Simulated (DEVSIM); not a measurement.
**abrupt In0.49Ga0.51P p-n junction**

Structure: abrupt In0.49Ga0.51P p-n junction, at 300 K.

| layer (left to right) | material | thickness (μm) | Nd (cm⁻³) | Na (cm⁻³) | τn (s) | τp (s) |
|---|---|---|---|---|---|---|
| 1 | In0.49Ga0.51P | 0.110 | - | 1.7e17 | 4.2e-8 | 4.2e-8 |
| 2 | In0.49Ga0.51P | 6.80 | 2.6e16 | - | 4.2e-8 | 4.2e-8 |

Left contact: ohmic. Right contact: ohmic. Voltage is applied to the left contact. Recombination: SRH at mid-gap. Mobility is constant in doping.

This is a model device: material constants are rounded textbook-type values typed into the input, and sizes, dopings and lifetimes were drawn at random. Values at 300 K.

```csv
parameter,In0.49Ga0.51P
gap (eV),1.89
affinity (eV),4
permittivity,11.8
Nc (cm⁻³),9e17
Nv (cm⁻³),1.3e19
μn (cm²/Vs),1500
μp (cm²/Vs),80
```

Simulated with DEVSIM: 1D drift-diffusion, Boltzmann statistics, complete ionisation; no tunnelling, impact ionisation, image-force lowering or self-heating.

```json
{
 "potential_step_across_the_device_at_zero_bias": "1.686 V",
 "largest_field_in_the_device_at_zero_bias": "110000 V/cm",
 "Dark forward voltage at 1 A/cm²": "1.434 V",
 "Dark forward voltage at 100 A/cm²": "1.568 V"
}
```

Dark forward current:

```csv
V (V),J (A/cm²)
0.15,1.6e-14
0.30,3.3e-13
0.40,2.4e-12
0.55,4.6e-11
0.65,3.3e-10
0.80,6.7e-9
0.90,5.0e-8
1.05,1.4e-6
1.15,2.6e-5
1.30,0.0060
1.40,0.27
1.55,64
1.65,520
1.80,2100
```

Small-signal capacitance in reverse bias (quasi-static):

| V (V) | C (nF/cm²) |
|---|---|
| -0.1 | 33.0 |
| -0.25 | 31.6 |
| -0.5 | 29.7 |
| -0.75 | 28.1 |
| -1 | 26.8 |
| -1.5 | 24.5 |
| -2 | 22.8 |
| -2.5 | 21.4 |
| -3.25 | 19.7 |
| -4 | 18.3 |
| -5 | 16.9 |
